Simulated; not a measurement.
## C (within 0.1 Å of R-3m, No. 166, 2 atoms in the cell; start mp-169; another form than the element's usual one)

Method: r²SCAN+rVV10 (PAW).

Numerical settings: plane-wave cutoff 560 eV, 16×16×10 k mesh (along the axes of the cell as run), Fermi–Dirac smearing 0.01 eV, scalar-relativistic PAW data made under PBE.

Cell (relaxed at this level):

```yaml
crystal:
  lattice:
    - [2.12616, -1.22754, -0.01190]
    - [2.12616, 1.22754, -0.01190]
    - [-1.39792, 0.00000, 3.35772]
  atoms:
    - { symbol: C, position: [0.83335, 0.83335, 0.00005] }
    - { symbol: C, position: [0.16665, 0.16665, 0.99995] }
```

```
Item                                  Result
---------------  ---------------------------
direct gap at Γ                      7.51 eV
```

This is rhombohedral graphite, a semimetal. Its bands meet close to the K–H edges of graphite's hexagonal zone, at points that this k mesh misses, so the smallest gap on the mesh, 0.48 eV, is an artefact of the mesh and no band gap.

It cost very roughly 70 core-seconds of CPU time.

A start named mp-… is a Materials Project structure, which need not be a measured phase.

The program is an electronic-structure code.
